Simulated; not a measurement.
## Several settings converged on the (001) slab of Ga (cut from a parent of space group no. 64; 8 atoms in the cell)

```xyz
8
Lattice="4.4248 0.0000 0.0000 -6.5641 3.8733 0.0000 0.0000 0.0000 22.2845" Properties=species:S:1:pos:R:3 pbc="T T T"
Ga    -5.5473     3.2734    10.7772
Ga    -4.2988     2.5367     8.5235
Ga    -2.2653     1.3367     9.2537
Ga    -1.0168     0.6000     7.0000
Ga    -5.5473     3.2734    15.2845
Ga    -4.2988     2.5367    13.0308
Ga    -2.2653     1.3367    13.7610
Ga    -1.0168     0.6000    11.5073
```

Base method: PBEsol, default PAW files made with PBE (plane waves).

Base settings: basis.ecutwfc = 30.9 Ry; kpoints.mp_grid.grid = 7 7 1; hamiltonian.xc = pbesol; hamiltonian.pseudopotentials = {kind: paw} (the program's default PAW files); scf.occupations.method = gaussian; scf.occupations.width = 0.0073 Ry.

The count of work is k-points × plane waves × bands × iterations; it is no time. Core times come from one kind of shared machine, to one figure; runs under 30 s give none.

**The vacuum**

The mesh stays at the base's, so the ladder's end is converged at best in this setting alone.

Only quantities that move along the ladder and can be compared are tabulated.

```tsv
vacuum between outermost atoms (Å)	free energy less the last step's (meV/atom)	largest difference of a force vector from the last step's (eV/Å)	count of work / last
3.0	-70.15	0.467	0.34
4.0	-15.65	0.099	0.41
5.0	-1.59	0.028	0.35
6.0	0.33	0.016	0.37
7.0	0.32	0.007	0.40
8.0	0.17	0.003	0.42
10.0	0.03	0.000	0.48
12.0	0.00	0.000	0.53
14.0	0.00	0.000	0.58
17.0	0.00	0.000	0.66
20.0	0.00	0.000	0.74
25.0	0.00	0.000	0.87
30.0	0.00	0.000	1.0
```

Smallest vacuum between outermost atoms (Å) that holds the free energy within 1 meV/atom of the last step, with all finer ones: 6.0, at 0.37 of the last step's count of work; the step before is off by 1.6 meV/atom.

Smallest vacuum between outermost atoms (Å) that holds the forces within 0.005 eV/Å of the last step, with all finer ones: 8.0, at 0.42 of the last step's count of work; the step before is off by 0.007 eV/Å.

**The depth of the slab**

On a (001) slab of Ga (cut from a parent of space group no. 64; 4 atoms in the cell), and deeper slabs. Both faces cut through the crystal's short Ga–Ga pairs, so the outermost atoms have lost their nearest partners. The surface energy is that of this termination, and a cut between the pairs would give another value.

Surface energy = (E_slab − N e_bulk)/2A, with e_bulk from the bulk crystal on its finest mesh (648 k-points); errors per atom of slab and bulk, whose meshes differ, grow with N.

The mesh stays at the base's, so the ladder's end is converged at best in this setting alone.

Only quantities that move along the ladder and can be compared are tabulated.

```tsv
atoms	unrelaxed surface energy (J/m²)	count of work / last	core time / last (rough)
4	1.137	0.066	–
8	1.163	0.16	–
12	1.158	0.29	–
16	1.152	0.52	0.4
20	1.158	0.74	0.6
24	1.152	1.0	1
```

Smallest size that holds the unrelaxed surface energy within 0.01 J/m²: not settled: the last two steps still differ by slightly more than 0.005 J/m², which is half the tolerance, so the ladder does not show it.

**The k-point mesh**

Only quantities that move along the ladder and can be compared are tabulated.

```tsv
kpoints.mp_grid.grid	free energy less the last step's (meV/atom)	largest difference of a force vector from the last step's (eV/Å)
3 3 1	41.56	0.352
4 4 1	-7.44	0.187
5 5 1	-3.10	0.107
6 6 1	-2.83	0.078
7 7 1	-4.59	0.070
8 8 1	-1.42	0.056
9 9 1	0.50	0.042
11 11 1	0.58	0.025
12 12 1	0.02	0.019
14 14 1	0.02	0.029
17 17 1	0.06	0.008
20 20 1	0.09	0.005
23 23 1	0.08	0.009
27 27 1	0.02	0.002
32 32 1	0.00	0.000
```

Coarsest kpoints.mp_grid.grid that holds the forces within 0.01 eV/Å of the last step, with all finer ones: 17 17 1; the step before is off by 0.029 eV/Å.

Coarsest kpoints.mp_grid.grid that holds the free energy within 2 meV/atom of the last step, with all finer ones: 8 8 1; the step before is off by 4.6 meV/atom.

Two neighbours can agree and both be off: 5 5 1 and 6 6 1 differ by 0.26 meV/atom in the free energy, yet lie about 2.8 meV/atom from the last step.

On the base run: the starting cell has typed, rounded lattice constants, without a prior relaxation at this level. The slab is cut from that crystal, and its faces are unrelaxed. Its lattice was rescaled by up to half a per cent.

Left out of this page: 1 run of the series stopped by limits of time or memory; 1 run of the series outside the window shown, repeating another row's setting, or not comparable.

Keys are those of the program.
